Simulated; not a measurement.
TlF (Pbcm, No. 57) was calculated with r²SCAN (PAW).

Run with plane-wave cutoff 500 eV, 6×6×6 k mesh, gaussian smearing 0.02 eV, scalar-relativistic PAW data made under PBE.

Cell (relaxed at this level):

```
TlF
1.0
    5.02948     0.00000     0.00000
    0.00000     5.59800     0.00000
    0.00000     0.00000     6.22054
Tl F
4 4
Direct
  0.25000   0.50845   0.25256
  0.75000   0.99155   0.25256
  0.25000   0.00845   0.74744
  0.75000   0.49155   0.74744
  0.25000   0.58083   0.86625
  0.75000   0.91917   0.86625
  0.25000   0.08083   0.13375
  0.75000   0.41917   0.13375
```

### Question
Predict the band gap.

### Answer

- band gap: 3.46 eV (on the SCF k mesh)

Note: the cell has widely spaced layers and the level no dispersion term, so their spacing and the moduli can rest on weak binding.

Spin–orbit coupling is not included; with these elements it can move the gap by several tenths of an eV or more.

The computed numbers hold no vibrational or temperature effects.

Cost on a shared machine: roughly 8 core-minutes.
